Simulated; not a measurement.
A bare PbTe wire along [100], square section, 8 atoms a period, stretched and compressed along its axis from its relaxed period of 6.593 Å, atoms relaxed at each length.

Level of theory: PBE (plane waves to 420 eV, PAW). Mesh 1×1×6. No spin polarisation. Periodic along z alone, with about 11 Å of vacuum beside it. An idealised model, cut from the bulk lattice. It keeps the symmetry and period of its start, so it need not be a minimum against all distortions. Values not marked SOC lack spin–orbit coupling. On relaxing, bonds broke or formed, so the name tells the start alone. Buckling under compression is shut out by symmetry and the short period. Energies are free energies at a Fermi–Dirac width of 0.02 eV, from the unstrained cell.

| strain (%) | energy (meV a period) | axial force (nN) | PBE gap (eV) |
|---|---|---|---|
| -3.0 | +82 | -1.40 | 1.64 |
| -1.5 | +19 | -0.63 | 1.63 |
| 0.0 | 0 | +0.01 | 1.63 |
| +1.5 | +17 | +0.55 | 1.62 |
| +3.0 | +65 | +0.99 | 1.61 |
| +6.0 | +230 | +1.63 | 1.60 |

The slope of the force at zero strain is 39 nN.
